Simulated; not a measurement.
A periodic model of liquid or glassy (it is in mid-quench) Nb20O50: The frame is taken from the quench, at a set temperature of 1667 K (mean kinetic temperature of the ramp that ends there 1778 K), run with the CHGNet potential and a short-range wall. O atoms were pushed apart under 1.9 Å during the dynamics, to hinder bonds among them. The volume is set by the preparation, not predicted. It is a model cell: composition and starting density were chosen by hand, and all elements were melted together. The stretch lasted under a few ps.

```
Nb2O5
1.0
    9.89851     0.00000     0.00000
    0.00000     9.89851     0.00000
    0.00000     0.00000     9.89851
Nb O
20 50
Direct
  0.20562   0.39555   0.41331
  0.71245   0.10762   0.99251
  0.61542   0.78890   0.36698
  0.83326   0.45518   0.86715
  0.30849   0.78657   0.46446
  0.47403   0.25542   0.21275
  0.90788   0.88099   0.83801
  0.16981   0.99354   0.19079
  0.30572   0.76129   0.95143
  0.93950   0.23359   0.60361
  0.00148   0.67879   0.45720
  0.56767   0.52465   0.14815
  0.21215   0.98711   0.71459
  0.89846   0.67084   0.12651
  0.61556   0.19317   0.54389
  0.85136   0.00073   0.31456
  0.58021   0.85694   0.75391
  0.59446   0.55534   0.60270
  0.28014   0.34575   0.78832
  0.16414   0.47016   0.05115
  0.17068   0.35239   0.63705
  0.37310   0.85462   0.77702
  0.92925   0.32629   0.75174
  0.73440   0.28456   0.91080
  0.25689   0.13903   0.80344
  0.33019   0.09754   0.23053
  0.24609   0.54904   0.87278
  0.61273   0.95825   0.91109
  0.65977   0.91501   0.23549
  0.20658   0.60134   0.42493
  0.04050   0.09598   0.66332
  0.36801   0.33464   0.37047
  0.54417   0.15146   0.06703
  0.02971   0.08797   0.23482
  0.12062   0.79729   0.56370
  0.18497   0.83630   0.30148
  0.39874   0.44083   0.09643
  0.96099   0.85567   0.15819
  0.94911   0.56048   0.57340
  0.51736   0.62512   0.33241
  0.87837   0.71982   0.93065
  0.71437   0.69407   0.18726
  0.43691   0.88954   0.36652
  0.22597   0.92080   0.02919
  0.77402   0.16019   0.66750
  0.19003   0.40298   0.22509
  0.45227   0.18511   0.61225
  0.77293   0.54739   0.72696
  0.42332   0.64314   0.54412
  0.87723   0.04603   0.89303
  0.29956   0.97358   0.55744
  0.02596   0.32560   0.44631
  0.56917   0.18967   0.35905
  0.95891   0.57308   0.27745
  0.55692   0.67104   0.77392
  0.70817   0.65341   0.50449
  0.42875   0.41198   0.72481
  0.46412   0.71856   0.03167
  0.97351   0.49354   0.00263
  0.87092   0.82845   0.40249
  0.67066   0.38295   0.53126
  0.67325   0.53109   0.99427
  0.82513   0.14749   0.42568
  0.78968   0.84181   0.70123
  0.63579   0.38449   0.23952
  0.18659   0.29610   0.99905
  0.82275   0.11489   0.13964
  0.60749   0.90869   0.56222
  0.09284   0.86651   0.82204
  0.19466   0.67104   0.06105
```

Level of theory: PBE, scalar-relativistic without spin-orbit coupling (plane waves to 420 eV, PAW). Sampling: the zone centre alone; Fermi-Dirac width 0.1 eV; no spin polarisation.

Task: What static pressure (without the ions' kinetic part) does the frame have on this sampling and cutoff?

Result: 2.26 GPa

Task: Give the DFT forces beside those of the CHGNet potential, and the mean absolute difference of the components.

Result: 
```tsv
atom	Fx	Fy	Fz	Fx CHGNet	Fy CHGNet	Fz CHGNet
Nb1	-2.99	3.01	1.21	-3.23	3.09	1.66
Nb2	1.74	3.00	-0.42	1.43	2.49	-0.78
Nb3	-1.22	-0.05	0.29	-0.73	0.20	0.90
Nb4	-2.74	-1.64	1.09	-2.24	-1.42	1.25
Nb5	-1.04	-0.03	-0.72	-1.17	-0.05	-0.47
Nb6	-1.61	-2.74	0.82	-2.02	-1.83	0.19
Nb7	0.23	-3.12	-1.70	0.04	-3.08	-2.03
Nb8	5.55	-2.59	1.49	4.92	-2.23	1.28
Nb9	2.37	-1.08	-0.06	2.45	-0.88	-1.32
Nb10	0.33	-1.26	-3.90	0.36	-1.11	-4.72
Nb11	1.09	-0.39	0.23	1.23	0.54	-0.57
Nb12	-0.72	4.64	-1.05	-1.54	4.57	-1.17
Nb13	-1.23	-0.08	0.57	-1.26	-0.48	0.42
Nb14	-1.29	3.17	0.91	-1.27	3.08	0.84
Nb15	0.54	0.22	0.84	1.35	0.15	0.69
Nb16	0.06	0.85	-3.57	0.11	0.40	-3.19
Nb17	0.44	-1.27	-2.92	0.20	-1.24	-2.31
Nb18	-0.20	-0.77	0.83	-0.75	-1.22	1.12
Nb19	-1.60	0.88	-0.19	-2.66	0.14	1.39
Nb20	1.16	-0.02	-0.70	1.25	-0.13	-0.74
O21	1.47	0.31	0.47	0.93	0.31	-0.12
O22	-0.57	0.85	-0.04	-0.36	0.96	-0.31
O23	0.55	3.85	4.13	0.77	4.05	4.56
O24	0.10	-0.05	0.44	-0.11	0.23	0.50
O25	0.99	0.55	0.27	1.27	1.01	0.63
O26	-0.86	1.17	-0.68	-0.29	1.37	-0.43
O27	-0.04	-2.58	-0.53	-0.07	-1.81	-0.40
O28	0.46	-0.71	-0.77	0.27	-0.69	-0.26
O29	2.25	2.18	1.59	2.08	2.47	0.54
O30	-1.07	-1.56	-0.10	-1.14	-1.61	-0.19
O31	1.43	-2.18	-0.47	1.69	-2.54	-0.08
O32	1.47	-0.54	0.89	2.42	-0.92	0.62
O33	-1.56	1.15	0.88	-1.70	1.04	0.94
O34	-3.31	1.95	2.52	-3.66	2.56	2.51
O35	0.26	-0.20	-0.49	0.31	-0.02	-0.19
O36	0.48	0.48	0.90	0.40	-0.02	1.16
O37	2.02	-0.90	1.02	1.50	-0.72	0.68
O38	-1.00	-1.99	-0.50	-0.82	-1.66	-0.48
O39	0.84	0.75	-0.72	0.38	-0.29	0.35
O40	0.57	0.31	-2.57	0.00	0.03	-2.06
O41	-0.33	-0.98	0.93	-0.48	-1.62	1.16
O42	1.43	-1.48	0.17	1.56	-1.46	0.12
O43	0.59	-2.03	0.40	0.78	-1.73	0.03
O44	0.77	0.42	-1.69	0.91	0.57	-1.95
O45	-2.33	-0.54	-0.74	-2.67	-0.99	-0.39
O46	-1.80	0.49	0.97	-1.96	0.48	1.32
O47	1.44	-0.18	0.20	-0.05	-0.14	0.77
O48	-1.23	-0.36	0.40	-1.21	0.16	-0.08
O49	0.21	1.06	1.10	0.14	0.85	1.01
O50	-0.51	2.20	1.29	-0.35	3.27	1.39
O51	0.48	-0.46	-1.49	0.54	-0.33	-1.85
O52	0.50	-0.78	-0.77	0.32	-0.46	-0.94
O53	-0.04	-1.58	-1.08	0.24	-1.87	-0.90
O54	0.62	1.00	0.12	0.61	0.31	0.24
O55	1.01	0.85	-0.98	0.77	0.16	-0.69
O56	-0.33	0.80	-0.73	0.29	1.28	-1.17
O57	1.92	0.58	-0.25	3.39	1.08	-1.06
O58	-1.35	0.39	-0.25	-0.51	0.25	0.32
O59	-0.27	0.49	0.82	-0.19	0.43	0.81
O60	-0.57	1.08	0.52	-0.45	0.48	0.48
O61	-1.60	0.11	1.01	-1.43	0.21	0.90
O62	1.64	-1.05	-0.69	1.67	-0.98	-1.02
O63	0.36	-1.69	-0.30	0.16	-1.03	-0.04
O64	0.02	0.22	1.10	-0.39	0.07	0.12
O65	-0.27	-0.72	-0.64	0.72	-1.39	0.11
O66	0.52	0.56	-2.35	0.38	-0.31	-2.62
O67	-1.88	-0.71	0.54	-1.38	-0.69	0.93
O68	-1.33	0.05	0.68	-0.89	0.32	0.00
O69	1.63	-0.33	-0.75	2.11	-0.67	-0.58
O70	-2.65	-0.99	3.16	-2.94	-0.98	3.19
```
(forces in eV/Å)
Mean absolute difference 0.344 eV/Å against an r.m.s. DFT component of 1.43 eV/Å.
